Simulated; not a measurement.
```xyz
20
Lattice="2.7315 -4.7428 0.0265 2.7394 1.5593 4.6371 -5.5141 -3.2175 4.6910" Properties=species:S:1:pos:R:3 pbc="T T T"
Na    -2.7734    -1.6283     5.6935
Na     2.7506    -1.6032     5.6679
Na     0.0262    -0.0177     3.3454
Li    -0.0254    -3.0477     7.5780
Nb     0.0606    -0.0017    -0.0114
Nb    -0.0513    -3.1955     4.6420
Nb    -2.7748    -1.5823     2.3372
Nb     2.7681    -1.5755     2.3427
O     -0.5548    -4.7887     3.7328
O      2.3619    -0.0883     3.7772
O     -1.2379    -2.0141     3.7766
O     -1.1998    -5.3094     8.4120
O     -3.8848    -2.8639     3.7167
O      1.5159    -2.7619     3.7112
O      1.1124    -4.3314     6.0598
O      1.1867    -1.1018     1.4362
O      0.3650    -1.6688     6.0879
O     -2.3892    -6.4143     6.1022
O      1.1542    -5.2388     1.4351
O     -1.5343    -3.6457     6.1601
```

Values marked by level come from PBE (plane waves to 420 eV, PAW); HSE06 (plane waves to 420 eV, PAW). Geometries and values that name no level are of the first. No spin–orbit coupling; the runs are not spin-polarised; PBE gaps are too small against experiment. Its k-point mesh 4×4×3, Fermi–Dirac width 0.01 eV. HSE06 ran on meshes of its own (3×3×2); its edges and gaps are taken over the mesh and over extra points off it, mostly where PBE has its edges.

Question: Give the composition and order of this alloy cell, and its volume, bond lengths and gap.

Answer: A 20-atom cell of (Li,Na)NbO3 started in the LiNbO3 type structure, site fractions Li 0.250, Na 0.750, short-range order -0.33 in the first shell of the mixed sites (0 is random, a negative value favours unlike neighbours), space group P1 at the end.
volume per atom: 12.15 Å³
Na–Nb bonds: 3.410 Å on average, from 3.277 to 3.629 (24)
Nb–O bonds: 2.021 Å on average, from 1.865 to 2.223 (24)
Na–O bonds: 2.465 Å on average, from 2.368 to 2.592 (18)
Li–Nb bonds: 3.260 Å on average, from 2.940 to 3.500 (6)
PBE gap over the mesh and listed points off it: 2.82 eV
HSE06 gap (3×3×2 mesh): 4.18 eV
